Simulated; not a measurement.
Start of a relaxation of zinc blende AlAs, (001) cell, strained to InAs +1.0% (held in plane at the lattice of InAs strained by +1 %):

```
CELL_PARAMETERS angstrom
      4.42152     0.00000     0.00000
      0.00000     4.42152     0.00000
      0.00000     0.00000     5.35506
ATOMIC_POSITIONS crystal
  Al 0.00000 0.00000 0.00000
  As 0.50000 0.00000 0.25000
  Al 0.50000 0.50000 0.50000
  As 0.00000 0.50000 0.75000
```

These are PBE (plane waves to 420 eV, PAW) values and carry that method's errors. Scalar-relativistic, without spin–orbit coupling. Its k-point mesh 7×7×6, Fermi–Dirac width 0.01 eV.

Held fixed: cell quantities a, b, angles; free forces relaxed under 0.01 eV/Å.

Task: What does it relax into, and how much energy is released?

Result: The energy falls by 0.020 eV, and the end has space group I-4m2, which the start had and the run cannot lower.

```
CELL_PARAMETERS angstrom
      4.42152     0.00000     0.00000
      0.00000     4.42152     0.00000
      0.00000     0.00000     5.17689
ATOMIC_POSITIONS crystal
  Al 0.00000 0.00000 0.00000
  As 0.50000 0.00000 0.25000
  Al 0.50000 0.50000 0.50000
  As 0.00000 0.50000 0.75000
```
